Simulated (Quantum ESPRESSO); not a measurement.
**Convergence study of the plane-wave cutoff for AgCl (I4mm, 2 atoms in the cell)**

```
AgCl
1.0
    0.00000     2.76112     2.76112
    2.76112     0.00000     2.76112
    2.76112     2.76112     0.00000
Ag Cl
1 1
Direct
  0.00905   0.00905   0.99095
  0.50000   0.50000   0.50000
```

Level of theory: PBE, SSSP 1.1.2 efficiency (PBE) pseudopotentials (plane waves; Quantum ESPRESSO).

Base settings: ecutwfc = 60 Ry; ecutrho = 480 Ry; occupations = smearing; smearing = fd; degauss = 0.00147 Ry; potentials = {Ag: Ag_ONCV_PBE-1.0.oncvpsp.upf, Cl: cl_pbe_v1.4.uspp.F.UPF}; K_POINTS = automatic 3 3 3 0 0 0; conv_thr = 1e-10 Ry.

Moved along: ecutrho.

The second cell is the first with its lattice scaled by 0.98.

The mesh stays at the base's, so the ladder's end is converged at best in this setting alone.

Only quantities that move along the ladder and can be compared are tabulated; the gap is left out on so coarse a mesh.

The count of work is k-points × plane waves × bands × iterations; it is no time. Core times come from one kind of shared machine, to one figure; runs under 30 s give none.

The starting cell has typed, rounded lattice constants, without a prior relaxation at this level. Its lattice was rescaled by up to half a per cent. One atom was moved a little off its site on purpose.

| ecutwfc | free energy less the last step's (meV/atom) | energy of the compressed cell less the first (meV/atom) | pressure (GPa) | largest difference of a force vector from the last step's (eV/Å) | count of work / last | core time / last (rough) |
|---|---|---|---|---|---|---|
| 21 Ry | 16854.93 | -628.10 | -409.86 | 0.049 | 0.062 | – |
| 24 Ry | 8240.54 | -85.32 | -243.13 | 0.049 | 0.069 | – |
| 27 Ry | 3815.10 | 148.66 | -135.86 | 0.005 | 0.072 | – |
| 30 Ry | 1647.95 | 61.20 | -69.70 | 0.008 | 0.095 | – |
| 33 Ry | 671.39 | 51.07 | -32.60 | 0.001 | 0.11 | – |
| 36 Ry | 255.25 | 33.98 | -13.25 | 0.004 | 0.12 | – |
| 42 Ry | 27.35 | 34.48 | 0.42 | 0.000 | 0.16 | – |
| 48 Ry | 2.25 | 35.52 | 2.60 | 0.000 | 0.20 | – |
| 54 Ry | 0.68 | 35.56 | 2.77 | 0.000 | 0.23 | – |
| 60 Ry | 0.46 | 35.55 | 2.78 | 0.000 | 0.27 | – |
| 66 Ry | 0.39 | 35.55 | 2.78 | 0.000 | 0.32 | – |
| 72 Ry | 0.33 | 35.55 | 2.78 | 0.000 | 0.35 | – |
| 81 Ry | 0.21 | 35.56 | 2.78 | 0.000 | 0.42 | 0.5 |
| 90 Ry | 0.12 | 35.55 | 2.78 | 0.000 | 0.49 | – |
| 105 Ry | 0.07 | 35.55 | 2.79 | 0.000 | 0.62 | 0.7 |
| 120 Ry | 0.04 | 35.55 | 2.79 | 0.000 | 0.76 | 0.8 |
| 144 Ry | 0.00 | 35.55 | 2.79 | 0.000 | 1.0 | 1 |

Coarsest ecutwfc that holds the energy of the compressed cell less the first within 2 meV/atom of the last step, with all finer ones: 36 Ry, at 0.12 of the last step's count of work; the step before is off by 16 meV/atom.

Coarsest ecutwfc that holds the forces within 0.01 eV/Å of the last step, with all finer ones: 27 Ry, at 0.072 of the last step's count of work; the step before is off by 0.049 eV/Å.

Coarsest ecutwfc that holds the free energy within 5 meV/atom of the last step, with all finer ones: 48 Ry, at 0.20 of the last step's count of work; the step before is off by 27 meV/atom.

The energy difference between the two cells stays within 1 meV/atom of the last step's from 48 Ry on, the total only from 54 Ry on: much of the error is common to both cells and cancels.

At the lowest cutoff the pressure lies 413 GPa under the last step's, the usual sign of Pulay stress in an incomplete plane-wave basis.
